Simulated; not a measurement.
Take ZrS$_{2}$ in the CdI2 type structure (space group P-3m1, No. 164; a = 3.674 Å, c = 5.860 Å; layered, stacked along the Cartesian z axis) as the base.

The other end (x = 1) is TiS2 in the CdI2 type structure (space group P-3m1, No. 164; layered, stacked along the Cartesian z axis): 19.27 Å³/atom, gap 0.13 eV.

Calculations: r2SCAN+rVV10 (plane waves to 500 eV, PAW, no spin-orbit coupling).

For the base:

- Band gap: 1.17 eV
- Volume per atom: 22.84 Å³

Perturbation: a fraction x = 0.667 of the Zr sites is given to Ti, ordered in a cell of 9 atoms (starting symmetry C2/m) and fully relaxed.

Tabulated Pauling electronegativity and covalent radius: Zr 1.33, 1.75 Å; Ti 1.54, 1.60 Å.

Starting cell:

```
ZrTi2S6
1.0
   -3.54199     0.00000     0.00000
    1.77100    -3.06745    -5.64927
    0.00000    -6.13491     5.64927
Ti Zr S
2 1 6
Direct
  0.00000   0.00000   0.00000
  0.33333   0.66667   0.66667
  0.66667   0.33333   0.33333
  0.80684   0.61368   0.85983
  0.14017   0.28034   0.52649
  0.47351   0.94701   0.19316
  0.19316   0.38632   0.14017
  0.52649   0.05299   0.80684
  0.85983   0.71966   0.47351
```

Task: How does this affect the band gap?

Result: The band gap shrinks by 0.69 eV (1.17 eV → 0.48 eV).

Task: Estimate the effect on the mixing energy.

Result: The mixing energy is +0.02 eV/atom (to 0.01 eV only: unlike meshes or grids).

Task: Predict the new volume per atom.

Result: The volume per atom decreases by 2.36 Å³, from 22.84 Å³ to 20.48 Å³.

Each cell is one ordered arrangement of few atoms, which overstates ordering effects compared with a random alloy. Stability against distortions was not tested. All final runs are without spin polarisation. The zero or small gap of TiS2 can change with the level of theory.

The program is an electronic-structure code.
